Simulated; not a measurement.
Antifluorite Na2O was calculated with PBE-D3(BJ) (PAW).

Settings: plane-wave cutoff 520 eV, 10×10×10 k mesh, Fermi–Dirac smearing 0.01 eV, scalar-relativistic PAW data made under PBE.

The volume scan:

```tsv
V (Å³/atom)	E − E_lowest (meV/atom)	P (GPa)
12.944	8.87	3.63
13.219	3.80	2.29
13.494	0.92	1.08
13.770	0.00	0.00
14.045	0.85	-0.97
14.321	3.29	-1.85
14.596	7.16	-2.64
```

Task: Fit the third-order Birch–Murnaghan equation and give B0 and B′.

Result: V0 = 13.770 Å³/atom, B0 = 51.3 GPa, B′ = 4.3 (fit to the energies at full precision).

Measured, for comparison: equilibrium volume per atom 14.25 Å³/atom (room temperature, no zero-point or thermal correction; as tabulated in Shukla et al. (1998), arXiv:cond-mat/9803380). Computed (rounded) less measured: equilibrium volume per atom -3.4 %.

Static lattice: no zero-point or thermal effects.

It cost roughly 24 core-seconds of CPU time.
